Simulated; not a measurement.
```yaml
crystal:
  lattice:
    - [4.21106, 0.00000, 0.00000]
    - [-2.10553, 3.64688, 0.00000]
    - [0.00000, 0.00000, 34.44912]
  atoms:
    - { symbol: In, position: [0.00000, 0.00000, 0.99999] }
    - { symbol: P, position: [0.00000, 0.00000, 0.07511] }
    - { symbol: In, position: [0.66667, 0.33333, 0.10006] }
    - { symbol: P, position: [0.66667, 0.33333, 0.17495] }
    - { symbol: In, position: [0.33333, 0.66667, 0.19994] }
    - { symbol: P, position: [0.33333, 0.66667, 0.27485] }
    - { symbol: In, position: [0.00000, 0.00000, 0.29985] }
    - { symbol: P, position: [0.00000, 0.00000, 0.37473] }
    - { symbol: In, position: [0.66667, 0.33333, 0.39985] }
    - { symbol: P, position: [0.66667, 0.33333, 0.47495] }
    - { symbol: In, position: [0.00000, 0.00000, 0.50002] }
    - { symbol: P, position: [0.00000, 0.00000, 0.57508] }
    - { symbol: In, position: [0.66667, 0.33333, 0.60015] }
    - { symbol: P, position: [0.66667, 0.33333, 0.67525] }
    - { symbol: In, position: [0.00000, 0.00000, 0.70020] }
    - { symbol: P, position: [0.00000, 0.00000, 0.77509] }
    - { symbol: In, position: [0.33333, 0.66667, 0.80008] }
    - { symbol: P, position: [0.33333, 0.66667, 0.87499] }
    - { symbol: In, position: [0.66667, 0.33333, 0.89999] }
    - { symbol: P, position: [0.66667, 0.33333, 0.97487] }
```

Computed with PBE (plane waves to 420 eV, PAW). Spin–orbit coupling is left out; PBE gaps are too small against experiment. Its k-point mesh 9×9×2, Fermi–Dirac width 0.01 eV.

Which polytype is this, and how does it compare with the cubic form?

InP 10H (hccchhhccc), stacking ACBACACABC, hexagonality 40 %, space group P3m1 (a stacking that need not occur in nature); +2.2 meV/atom against 3C, layer spacing over a = 0.8181 (ideal 0.8165).
